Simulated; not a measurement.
Subject: the surface energy of the Al(111) slab, the mean of its two faces. Reaction: 8 Al (fcc) → cell A.

A: a slab of Al (fcc, Fm-3m) cut along (111), 8 atoms, hexagonal cell of 2.86 Å (7.1 Å²), symmetry P-3m1 within 0.02 Å, 16.4 Å thick under 16 Å of vacuum, in-plane vectors held at the crystal's; planes from bottom to top: Al × 8; all atoms within 0.5 Å of the crystal's sites, in a cell too small to show a reconstruction; spin state with PBE: run without spin.

The program with PAW potentials; structures come from PBE relaxations, nuclei static, no net charge. The program runs with its PAW set soft_1. Other levels take these structures. The lattices are those relaxed with PBE, so at other levels the solids can be strained, which adds to the spread. A dispersion term (D3(BJ), or D4 for r2SCAN) was computed beside these levels and is taken off wherever the name lacks it. Space groups of crystals are read within 0.01 Å.

Measured surface energy, not of this face alone: 1.14 J/m² (liquid surface tension extrapolated to 0 K by a phenomenological method; average over faces; as tabulated in Patra and co-workers, 2017, arXiv:1702.08515). It is no value for one ideal face, so it sets the scale and ranks no level.

What do the levels (PBE, LDA, PBEsol, RPBE, r2SCAN) give beside the measured value?


| Level | computed (J/m²) | computed less measured |
|---|---|---|
| PBE | 0.80 | -0.34 |
| LDA | 0.97 | -0.17 |
| PBEsol | 0.95 | -0.19 |
| RPBE | 0.72 | -0.42 |
| r2SCAN | 0.92 | -0.22 |

The levels shown span 0.25 J/m², from RPBE (0.72) to LDA (0.97).
